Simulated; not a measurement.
Starting geometry of a relaxation of a model of amorphous Si26O36C8, as a relaxation without the moments of this run left it. It is a model cell: composition and starting density were chosen by hand, and all elements were melted together.

```
C4O18Si13
1.0
    9.97900    -0.36997     0.21609
   -0.36997    10.04564     0.17671
    0.21609     0.17671    10.59037
Si O C
26 36 8
Direct
  0.54068   0.98675   0.37078
  0.26188   0.59490   0.06249
  0.73196   0.83345   0.66724
  0.74064   0.90575   0.16665
  0.14194   0.47056   0.62844
  0.28516   0.32934   0.06265
  0.92561   0.09630   0.63540
  0.66836   0.60241   0.23507
  0.26098   0.72265   0.68423
  0.78983   0.23228   0.15907
  0.21197   0.17489   0.58268
  0.12862   0.66454   0.43467
  0.55159   0.74073   0.55579
  0.67836   0.23594   0.40418
  0.59303   0.52424   0.97561
  0.05357   0.37474   0.08098
  0.93070   0.15561   0.93263
  0.55062   0.50385   0.48462
  0.84415   0.55367   0.62780
  0.31199   0.80652   0.94693
  0.66830   0.41377   0.73606
  0.91333   0.54201   0.40940
  0.56107   0.95798   0.90028
  0.28446   0.12231   0.28867
  0.41472   0.21745   0.79303
  0.06537   0.96584   0.12516
  0.22963   0.56302   0.72377
  0.50941   0.83937   0.43859
  0.14202   0.05390   0.23696
  0.42274   0.73940   0.65536
  0.66246   0.50464   0.11513
  0.15904   0.31375   0.63429
  0.07875   0.06791   0.59162
  0.66681   0.75361   0.17457
  0.33749   0.26361   0.92716
  0.57843   0.11095   0.46615
  0.64919   0.37979   0.46341
  0.68604   0.97712   0.29418
  0.91669   0.12967   0.78331
  0.44024   0.40727   0.58503
  0.83015   0.70767   0.68313
  0.80908   0.60082   0.30767
  0.90909   0.90553   0.17287
  0.65268   0.87518   0.79736
  0.33722   0.24519   0.18740
  0.23588   0.81425   0.80657
  0.51636   0.10240   0.83774
  0.31937   0.13852   0.68920
  0.53765   0.55539   0.33367
  0.68067   0.41679   0.89287
  0.17361   0.75886   0.55730
  0.98352   0.31143   0.95375
  0.09712   0.53625   0.05508
  0.98763   0.49922   0.67267
  0.18919   0.52159   0.48073
  0.88689   0.23773   0.55851
  0.65464   0.24059   0.25166
  0.82489   0.96595   0.60790
  0.40677   0.01984   0.29433
  0.19384   0.74042   0.30280
  0.04186   0.05885   0.99609
  0.26453   0.17691   0.43339
  0.49828   0.37018   0.69902
  0.92600   0.35838   0.35195
  0.92925   0.33340   0.21509
  0.68499   0.00229   0.02902
  0.19126   0.83715   0.08972
  0.86333   0.25526   0.43216
  0.22088   0.73818   0.17591
  0.77250   0.12134   0.02731
```

The numbers are results of PBE, scalar-relativistic without spin-orbit coupling (plane waves to 420 eV, PAW), not measurements. Sampling: the zone centre alone; Fermi-Dirac width 0.01 eV; collinear spin, started from moments on atoms (at the end a net moment of 0.0 μB, with unpaired spins of both signs, a broken-symmetry state; no other order was tried). The cell may change its shape at fixed volume.

Cut-offs for bonds: Si-Si 2.60 Å, Si-O 1.92 Å, Si-C 2.19 Å, O-O 1.58 Å, O-C 1.60 Å, C-C 1.78 Å. Two cations that share two anions don't count as bonded, nor two that share one unless they lie closer than Si-Si 2.38 Å, Si-C 2.00 Å, C-C 1.63 Å.

Q: What does the relaxation do?

A: The energy falls by 1 meV/atom in 10 steps, and the largest force component goes from 0.46 to 0.028 eV/Å. Self-consistency was reached. Stress components of up to 2.9 GPa stay. Mean coordination at one set of cut-offs (metal atoms count anions alone where O, N, F or Cl are present): Si 3.69 to 3.69, O 2.00 to 2.00, C 3.00 to 3.00.

Q: How do the atoms move (Å, apart from the cell's own change and a common shift)?

A: 
| atom | dx | dy | dz |
|---|---|---|---|
| Si10 | -0.07 | 0.07 | -0.07 |
| O38 | -0.02 | -0.01 | -0.09 |
| Si4 | 0.06 | -0.04 | -0.06 |
| C65 | -0.05 | 0.06 | -0.02 |
| Si17 | 0.05 | -0.04 | 0.05 |
| O61 | 0.08 | -0.02 | 0.00 |
| Si23 | -0.07 | 0.02 | 0.03 |
| O34 | 0.05 | -0.03 | -0.05 |
| O31 | 0.06 | -0.04 | 0.00 |
| O47 | -0.05 | 0.02 | 0.04 |
| O41 | -0.05 | -0.01 | 0.04 |
| O35 | -0.02 | 0.06 | 0.02 |
| O44 | -0.05 | 0.03 | 0.02 |
| O53 | 0.02 | 0.02 | -0.05 |
| Si6 | -0.01 | 0.03 | 0.04 |
| O57 | -0.03 | 0.04 | -0.01 |
| C66 | 0.03 | -0.02 | -0.04 |
| O56 | 0.01 | -0.04 | -0.03 |
| O43 | 0.04 | -0.02 | -0.01 |
| O52 | 0.04 | -0.02 | 0.00 |
| O48 | -0.03 | 0.02 | 0.03 |
| Si26 | 0.04 | -0.01 | 0.01 |
| Si15 | 0.04 | -0.02 | 0.00 |
| Si25 | -0.03 | 0.03 | 0.02 |
| Si1 | 0.01 | -0.01 | -0.04 |
| C68 | -0.03 | -0.02 | -0.03 |
| Si3 | -0.03 | 0.00 | 0.03 |
| O32 | -0.03 | 0.00 | 0.02 |
| C64 | -0.03 | 0.01 | -0.02 |
| Si21 | -0.01 | -0.02 | -0.03 |
| C67 | 0.03 | -0.01 | 0.01 |
| Si5 | -0.03 | 0.00 | 0.02 |
| O39 | 0.01 | -0.02 | 0.03 |
| C70 | 0.03 | 0.02 | 0.01 |
| O55 | -0.03 | -0.01 | 0.01 |
| O28 | 0.03 | 0.00 | -0.02 |
| O54 | -0.02 | 0.01 | 0.03 |
| Si16 | 0.00 | 0.03 | -0.01 |
| O50 | 0.02 | -0.02 | -0.02 |
| Si11 | -0.02 | 0.00 | 0.02 |
| O36 | 0.01 | -0.01 | -0.02 |
| O58 | 0.00 | -0.02 | 0.02 |
| Si8 | 0.03 | -0.01 | -0.01 |
| O60 | 0.02 | -0.01 | 0.01 |
| O42 | 0.00 | 0.02 | 0.02 |
| C69 | 0.03 | -0.01 | 0.01 |
| O45 | -0.01 | 0.01 | 0.02 |
| O29 | 0.01 | 0.00 | 0.02 |
| O30 | -0.02 | -0.01 | -0.02 |
| O62 | 0.01 | 0.00 | 0.02 |
| O27 | -0.02 | 0.00 | 0.01 |
| Si14 | -0.02 | 0.01 | -0.01 |
| Si2 | 0.02 | 0.00 | -0.01 |
| O49 | 0.02 | 0.00 | -0.02 |
| Si7 | 0.00 | -0.02 | 0.01 |
| Si24 | 0.01 | 0.00 | 0.02 |
| Si20 | 0.02 | 0.01 | 0.00 |
| Si19 | -0.01 | 0.00 | 0.02 |
| O33 | -0.01 | -0.01 | 0.01 |
| O37 | -0.01 | 0.01 | 0.00 |
| O46 | 0.01 | 0.01 | 0.00 |
| O51 | -0.01 | 0.00 | 0.01 |
| O40 | -0.01 | 0.00 | 0.00 |
| C63 | -0.01 | 0.00 | 0.00 |
| Si12 | 0.00 | -0.01 | 0.00 |
| Si18 | -0.01 | 0.01 | 0.00 |
| Si22 | 0.00 | 0.01 | 0.00 |
| O59 | 0.00 | 0.00 | -0.01 |
| Si9 | -0.01 | 0.00 | 0.00 |
| Si13 | -0.01 | 0.00 | 0.00 |
